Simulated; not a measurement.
Consider Pd vacancy in InPd (Pm-3m), neutral cell. The step: a nearby Pd atom hops onto the vacant site; the atom moves 3.35 Å along (0.00, -1.01, 0.00) of the unit cell; the moving atom starts with neighbours 8 In at 2.86; Pd at 3.26, 2 Pd at 3.31, 2 Pd at 3.32 Å and ends with 8 In at 2.86; Pd at 3.26, 2 Pd at 3.31, 2 Pd at 3.32 Å. DFT values are from the program (plane-wave PAW, 420 eV unless said) in a cell of 36 host sites, spin-restricted, static, with no finite-size correction. Forms of the defect that were not tried may lie lower. For the PBE band: the saddle point's order was not checked, and it lies on a symmetry element of the cell, where a band can be held.

| Level | Forward barrier (eV) | Cost of the band or of the saddle's single point |
|---|---|---|
| CHGNet universal potential (has no charge state), its own band | 0.63 | - |
| PBE, a 2×2×3 k-point mesh shifted by half a step, band relaxed | 1.52 | around 90 core-minutes (rough) |
| PBE, a 3×3×4 k-point mesh shifted by half a step, same geometries | 1.54 | about 9 core-minutes (a rough figure) |
| r2SCAN at 500 eV, a 2×2×3 k-point mesh shifted by half a step, same geometries | 1.41 | about 7 core-minutes (a rough figure) |

The program is a quantum-chemistry and plane-wave code.
